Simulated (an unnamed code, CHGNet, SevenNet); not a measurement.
**InF3 (R-3c, No. 167; cell taken from a computed entry): properties by level of theory**

```tsv
level (code)	equilibrium lattice constant a (Å)	c axis length (Å)
CHGNet 0.3.0	5.309	(withheld)
SevenNet-0	5.511	(withheld)
PBE-D4 (unnamed code)	5.312	14.735
r²SCAN+rVV10 (unnamed code)	(withheld)	(withheld)
```

**Question.** Fill in the missing entries.

**Answer.** 
- CHGNet 0.3.0, c axis length (Å): 14.909
- SevenNet-0, c axis length (Å): 14.660
- r²SCAN+rVV10 (unnamed code), equilibrium lattice constant a (Å): 5.128
- r²SCAN+rVV10 (unnamed code), c axis length (Å): 14.720

Caveats: the relaxation could not lower the start's symmetry, so the cell can be a saddle point above a distorted one (CHGNet 0.3.0, SevenNet-0, PBE-D4, r²SCAN+rVV10). The unnamed code's density-functional and Hartree–Fock values are scalar-relativistic unless marked +SOC, with PAW data made under PBE.

The computed numbers hold no vibrational or temperature effects.
